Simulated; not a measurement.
Consider ZrN in the rock salt structure (space group Fm-3m, No. 225; a = 4.586 Å; relaxed with 0.1 eV smearing). Axes: x, y, z lie along the cube axes.

Method: Kohn–Sham DFT with the r2SCAN functional, run with PAW and 500 eV plane waves, no spin-orbit coupling.

Strains are applied to the cell and any free atomic positions relax.

One change was made to it. Results:

The energy increases by 16 meV/atom; the shortest interatomic distance decreases by 0.043 Å (2.293 Å → 2.250 Å).

### Question
Which of these changes matches the shifts?
A. tensor shear ε_xy = +2.93 %
B. strain tensor (xx, yy, zz, yz, xz, xy) = (−1.14, −1.88, +0.47, +0.90, +0.98, +0.53) %
C. tensor shear ε_xz = −1.80 %
D. uniaxial strain ε_xx = +2.53 %

### Answer
B, strain tensor (xx, yy, zz, yz, xz, xy) = (−1.14, −1.88, +0.47, +0.90, +0.98, +0.53) %. For comparison, the shortest interatomic distance in the other runs: tensor shear ε_xz = −1.80 % gives 2.293 Å; uniaxial strain ε_xx = +2.53 % gives 2.293 Å; tensor shear ε_xy = +2.93 % gives 2.293 Å.

Stability against distortions was not tested. All final runs are without spin polarisation. An odd electron count without spin: ZrN.
